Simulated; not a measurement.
Cell and atoms of amorphous Hf20O41 on silicon (110): The frame is taken from a snapshot of dynamics held at 300 K (mean kinetic temperature of the stretch 329 K), run with the CHGNet potential and a short-range wall. O atoms were pushed apart under 1.9 Å during the dynamics, to hinder bonds among them. The film was packed at a set density and make-up, and crystal atoms are held in the hot stages. The stretch lasted under a few ps.

```
Hf20O41Si56
1.0
   10.94000     0.00000     0.00000
    0.00000     7.73575     0.00000
    0.00000     0.00000    23.85837
Si Hf O
56 20 41
Cartesian
  3.94949   0.19911   0.33624
 10.84263   2.08646   0.23054
  3.94681   4.25214   0.39395
 10.60700   6.12542   0.33984
  9.08956   0.30805   0.30789
  4.95958   2.20969   0.46629
  9.44684   4.13205   0.38837
  5.31293   6.07683   0.20251
  2.65210   0.21956   2.19127
  1.31444   2.20826   2.09426
  2.46372   4.13819   2.20532
  1.16142   5.92877   2.24436
  8.04265   0.15027   2.39218
  6.62994   2.10107   2.22303
  8.11362   3.91892   2.25464
  6.68617   5.97136   2.18428
  4.10250   0.00000   4.16789
  0.00000   1.93390   4.16789
  4.10250   3.86790   4.16789
  0.00000   5.80180   4.16789
  9.57250   0.00000   4.16789
  5.47000   1.93390   4.16789
  9.57250   3.86790   4.16789
  5.47000   5.80180   4.16789
  2.73500   0.00000   6.10180
  1.36750   1.93390   6.10180
  2.73500   3.86790   6.10180
  1.36750   5.80180   6.10180
  8.20500   0.00000   6.10180
  6.83750   1.93390   6.10180
  8.20500   3.86790   6.10180
  6.83750   5.80180   6.10180
  4.10250   0.00000   8.03569
  0.00000   1.93390   8.03569
  4.10250   3.86790   8.03569
  0.00000   5.80180   8.03569
  9.57250   0.00000   8.03569
  5.47000   1.93390   8.03569
  9.57250   3.86790   8.03569
  5.47000   5.80180   8.03569
  2.73747   7.67953   9.95023
  1.17414   1.81639  10.05165
  2.70558   3.75754  10.09994
  1.37816   5.79164  10.15489
  8.21803   0.09077   9.83778
  6.69565   2.02428   9.89870
  8.09191   3.89923   9.87901
  6.85363   5.92736   9.99100
  3.89635   7.64321  11.98024
 10.72419   1.89381  12.04919
  3.85008   4.00522  12.15002
 10.61994   5.66364  11.79066
  9.48344   0.04177  11.88049
  5.10890   1.94034  11.91883
  9.16076   3.92386  11.92430
  5.47815   5.86187  11.89717
  6.82793   1.37941  14.88242
  9.88853   0.89959  15.40273
  8.74113   3.55469  19.68192
  1.81686   6.04736  14.27747
  4.67378   3.16168  21.68397
  8.86950   7.69470  19.23684
  4.40511   3.80013  16.04662
  7.70835   1.12034  22.06088
  9.96144   4.21217  15.06635
  3.69594   4.88040  19.05361
  3.17559   1.21754  19.07918
  0.57843   0.06449  21.24395
  1.79237   1.93936  14.08202
  7.03151   5.53453  17.59483
  7.09214   5.94243  14.22090
  3.44436   6.26869  21.88192
  1.22194   3.61803  21.38882
  3.84852   7.67208  16.03982
  6.32284   1.64429  18.48962
  0.84451   6.63571  17.58317
  8.65188   1.85485  18.70019
 10.78256   6.96123  19.43963
  4.95176   1.89083  19.92033
  3.03541   4.04877  22.77010
  6.09467   2.08591  13.32328
  0.72339   0.11547  14.78592
  5.60507   7.54891  15.14312
  5.90887   4.70370  15.14959
 10.59389   3.72956  20.16264
  3.62546   3.23648  17.86916
  0.65464   1.90662  22.49654
  3.35785   7.18609  20.06196
  0.25154   5.10314  13.47521
  5.95629   2.32978  16.38323
  9.55900   0.54422  21.21847
  2.80208   3.96555  13.55943
  0.36653   2.54830  15.25206
  1.48847   5.78580  21.35644
  7.14158   7.49894  17.92580
  8.39870   5.55398  19.19399
  3.25831   1.93312  15.47795
  2.20840   0.40391  17.33981
  0.52941   5.28194  16.01844
 10.10636   0.07009  17.13451
  7.13950   0.41133  20.29904
  8.44001   5.32405  15.97452
  8.24445   7.67469  14.65551
  1.92139   5.27864  18.45261
  5.04404   5.45196  17.63902
  7.82887   2.95855  21.32616
  2.92242   0.26213  22.76289
  3.31835   5.76239  15.65522
  1.31888   1.41779  19.99501
  8.69839   2.46298  15.16801
  4.78937   5.06989  20.95097
  8.44693   4.74233  13.43968
  5.84870   1.92341  22.83244
  2.79013   3.36797  20.29959
  4.66177   0.55089  17.74674
  2.92076   7.68132  13.53693
  6.91628   3.75234  18.60879
```

Level of theory: PBE, scalar-relativistic without spin-orbit coupling (plane waves to 420 eV, PAW). Sampling: a 1×2×1 Γ-centred mesh; Fermi-Dirac width 0.05 eV; no spin polarisation.

Q: What static pressure (without the ions' kinetic part) does the frame have on this sampling and cutoff?

A: 0.02 GPa

Q: Which atoms bear the largest forces, and how large is the r.m.s. force component?

A: O112 (2.93 eV/Å along [0.57, -0.66, -0.49]), Hf73 (2.61 eV/Å along [-0.96, 0.10, -0.27]), Si12 (2.59 eV/Å along [-0.04, 0.87, -0.50]), O114 (2.56 eV/Å along [0.98, -0.20, 0.02]), O79 (2.48 eV/Å along [-0.13, 0.56, 0.82]), Hf74 (2.45 eV/Å along [0.26, 0.85, 0.45]), Si11 (2.41 eV/Å along [0.87, -0.36, 0.33]), Si6 (2.23 eV/Å along [0.79, -0.49, 0.37]). The r.m.s. component is 0.75 eV/Å.
